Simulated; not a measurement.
# Be2C: energy against strain

Be2C (antifluorite, Fm-3m, 6.758 Å³/atom at rest, cube axes along x, y and z) under a strain ε along a cube axis (axis z), the other axes held. PBE in a plane-wave DFT program (PAW, default set), 420 eV, 13×13×13 Γ-centred mesh, Fermi-Dirac smearing 0.05 eV; ions are relaxed within the symmetry of each cell.

Here s stands for strain and y for E less E0.

| strain (%) | E less E0 (meV/atom) |
|---|---|
| -1.50 | 2.77 |
| -1.00 | 1.22 |
| -0.50 | 0.30 |
| 0.00 | 0.00 |
| 0.50 | 0.30 |
| 1.00 | 1.19 |
| 1.50 | 2.67 |
| 3.00 | ? |

Taking a parabola for y over the 7 complete rows: Least squares gives y = -0.002 - 0.0257·s + 1.2095·s². Residuals (row less fit): 0.012, -0.013, -0.013, 0.002, 0.012, 0.008, -0.011; standard error 0.014 (degrees of freedom: 4). Twice the quadratic coefficient over the volume, 2 × 1.2095 meV × 10⁴ × 0.1602 / 6.758 Å³, is the elastic constant C11 = 573 ± 3 GPa.

**Question.** Estimate the missing y (s = 3.00); what did the run itself give?

**Answer.** y = -0.002 - 0.0257 × 3.0 + 1.2095 × 3.0² = 10.806 meV/atom. The calculation gives 10.44 meV/atom, 0.366 meV/atom below the prediction (3.5 % of the range of y in the table). The row lies outside the fitted rows, so this is an extrapolation. From the scatter of the fitted rows alone, a prediction at this place has a standard error of 0.055 meV/atom, so the miss is 6.7 times that.

One order more, fitted to all 13 runs of the series, follows each within 0.01, so the miss is the next term of a smooth law. Rows are the converged runs of the series near zero and its far end; series whose fitted rows scatter by over a few per cent of the range, as at a crossing or softening among them, aren't shown in this form. Most that stay on the fit to the last digits aren't either.
